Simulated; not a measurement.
## InCuS2, point defects

Consider a 16-atom supercell of InCuS$_{2}$ in the chalcopyrite structure (space group I-42d, No. 122; a = 5.5770 Å, c = 11.2344 Å) at its relaxed geometry.

One neutral defect a cell, atoms relaxed at fixed cell.

Computed with PBE, PAW, 420 eV (without spin-orbit coupling).

| case | largest displacement of a host atom from its site in the perfect cell | pressure |
|---|---|---|
| perfect supercell | – | 0.0 GPa |
| S on a In site (antisite), symmetric start | 0.14 Å | -0.2 GPa |
| O on a S site | ? | ? |
| S vacancy, symmetric start | 0.64 Å | -1.2 GPa |
| B on a In site | 0.67 Å | -2.9 GPa |
| H interstitial (started 2.26 Å from the nearest host atom) | 0.61 Å | 0.9 GPa |

**Question.** Complete the table.

**Answer.** 
- O on a S site, largest displacement of a host atom from its site in the perfect cell: 0.47 Å
- O on a S site, pressure: -0.7 GPa

The cell is small, so the values are those of an ordered compound at a high defect concentration; dilute-limit values will differ. The mesh was chosen for an insulator and is coarse for the gapless case. Defects with a symmetric start kept the site's symmetry and may sit on a saddle; the others started slightly shaken. No Hubbard U is applied and the magnetic state is the run's own (In4Cu4S7O not spin-polarised); small cells can't hold the antiferromagnetic order that many such compounds have, so gaps and moments can be off. The final runs are not spin-polarised.
